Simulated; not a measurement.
```
CELL_PARAMETERS angstrom
      4.29113     0.00000     0.00000
     -2.14556     3.71622     0.00000
      0.00000     0.00000    42.21468
ATOMIC_POSITIONS crystal
  In 0.33333 0.66667 0.99928
  P  0.33333 0.66667 0.06061
  In 0.66667 0.33333 0.08020
  P  0.66667 0.33333 0.14160
  In 0.33333 0.66667 0.16109
  P  0.33333 0.66667 0.22250
  In 0.66667 0.33333 0.24200
  P  0.66667 0.33333 0.30343
  In 0.33333 0.66667 0.32295
  P  0.33333 0.66667 0.38439
  In 0.66667 0.33333 0.40392
  P  0.66667 0.33333 0.46540
  In 0.33333 0.66667 0.48483
  As 0.33333 0.66667 0.54839
  In 0.66667 0.33333 0.57056
  As 0.66667 0.33333 0.63405
  In 0.33333 0.66667 0.65630
  As 0.33333 0.66667 0.71978
  In 0.66667 0.33333 0.74205
  As 0.66667 0.33333 0.80550
  In 0.33333 0.66667 0.82779
  As 0.33333 0.66667 0.89121
  In 0.66667 0.33333 0.91351
  As 0.66667 0.33333 0.97690
```

Computed with PBE (plane waves to 420 eV, PAW). No spin–orbit coupling; PBE gaps are too small against experiment. Its k-point mesh 9×9×1, Fermi–Dirac width 0.01 eV.

Task: This cell holds two materials in layers. Name them, and give its gap.

Result: A (0001) superlattice of 6 layers of InP and 6 of InAs (both in the wurtzite type), in-plane lattice that of InP strained by +2 %; the cell holds In12P6As6 (InP and InAs held in this type, which need not be the stable form).
| Quantity | Value |
|---|---|
| strain of bulk InP held on this lattice, in plane and along the normal | +2.00 %, then -0.96 % |
| strain of bulk InAs held on this lattice, in plane and along the normal | -1.71 %, then +0.92 % |
| PBE gap of the superlattice over the mesh and listed points off it | under 0.05 eV |
